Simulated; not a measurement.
# The (210) surface of fcc Ir in its 1x1 cell, outermost plane spacing 0.87 Å in the ideal cut

Method: PBE (plane waves to 420 eV, PAW).

Set-up: 13 atoms, 10.4 Å thick at the start (thin: gaps and levels are the slab's own); mesh 11x9x1; 0.1 eV smearing; dipole correction on; all atoms relaxed; held to the part of the start's symmetry that mesh and held atoms allow; no spin, no spin-orbit, no U.

The surface energy (mean of both faces) is 191 meV/Å² and the surface energy before relaxation is 3.25 J/m². The work function of the top face comes out as 5.00 eV, the energy released by relaxation comes out as 0.42 eV and the cost is roughly 30 core-minutes.
